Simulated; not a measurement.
ZnCu2SnS4 with two functionals, isotropic strain +0.53 %

Consider ZnCu₂SnS₄ (space group I-4, No. 82; a = 5.4683 Å, c = 10.9348 Å).

(Cell as relaxed with PBE.)

Levels (PAW): PBE (420 eV, spin-orbit coupling left out); r2SCAN (500 eV, no spin-orbit coupling).

Each level relaxes its own structure.

| base | PBE | r2SCAN |
|---|---|---|
| volume per atom | 20.44 Å³ | 19.83 Å³ |
| lattice parameter a | 5.468 Å | 5.414 Å |
| band gap | zero | 0.47 eV |

The change: the cell is scaled by 1.0053 in all directions; the atoms relax in the strained cell.

```tsv
quantity	PBE	r2SCAN
band gap	zero	___
energy relative to the base (free energy F)	+1.1 meV/atom	___
pressure (mean of the normal stresses, compression positive)	-1.0 GPa	___
```

Problem. What does r2SCAN give?

Solution. 
- band gap, r2SCAN: 0.43 eV
- energy relative to the base (free energy F), r2SCAN: +1.2 meV/atom
- pressure (mean of the normal stresses, compression positive), r2SCAN: -1.2 GPa

They disagree on the band gap. Neither level is exact; r2SCAN is the comparison here, not a measurement.

Whether these cells are dynamically stable was not tested. All final runs are without spin polarisation. Gaps under 0.05 eV, about the width of the smearing, are given as zero. The zero or small gap of ZnCu2SnS4 can change with the level of theory.
